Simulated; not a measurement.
# What x(Se) = 0.5, 10 atoms, Cmmm does to KNbO3

Take KNbO₃ in the cubic perovskite structure (space group Pm-3m, No. 221; a = 4.026 Å) as the base.

The other end (x = 1) is KNbSe3 in the cubic perovskite structure (space group Pm-3m, No. 221; a hypothetical phase, not in the database extracts checked): 26.90 Å³/atom, gap zero; this end may not be an ambient phase.

The change: a fraction x = 0.5 of the O sites is given to Se, ordered in a cell of 10 atoms (starting symmetry Cmmm) and fully relaxed.

Calculations: DFT with PBE, PAW potentials and a 420 eV plane-wave cutoff, no SOC. Γ-centred 7×7×12 mesh, Fermi–Dirac width 0.05 eV, for the changed cell.

| quantity | base | changed | shift |
|---|---|---|---|
| volume per atom | 13.06 Å³ | 19.37 Å³ | +6.317 Å³ |
| density | 4.58 g/cm³ | 4.70 g/cm³ | +0.126 g/cm³ |
| shortest interatomic distance | 2.013 Å | 1.990 Å | -0.023 Å |
| band gap | 1.53 eV | zero | – |
| mixing energy (to 0.01 eV only: unlike meshes or grids) (against an end that may be hypothetical) | – | +0.08 eV/atom | – |
| deviation of the volume from the linear (Vegard-type) interpolation | – | -3.0 % | – |

Cost of the whole job for the changed cell (relaxation, final SCF and bands): roughly 15 core-minutes.

Each cell is one ordered arrangement of few atoms, which overstates ordering effects compared with a random alloy. No phonon test of stability was made. No Hubbard U is applied, and correlation can decide whether such a compound is a metal. The final runs are not spin-polarised. Many cubic perovskites are stable only at high temperature; tilts and polar distortions were not tested. KNbSe3 has a high density of states at the Fermi level and may be magnetic at this level. Under x(Se) = 0.5, 10 atoms, Cmmm the cell changed shape so far that it is another structure. This is not the structure that KNbO3 has at room temperature and ambient pressure. A zero or small gap of K2Nb2Se3O3 can be the functional's error rather than a property of the material.
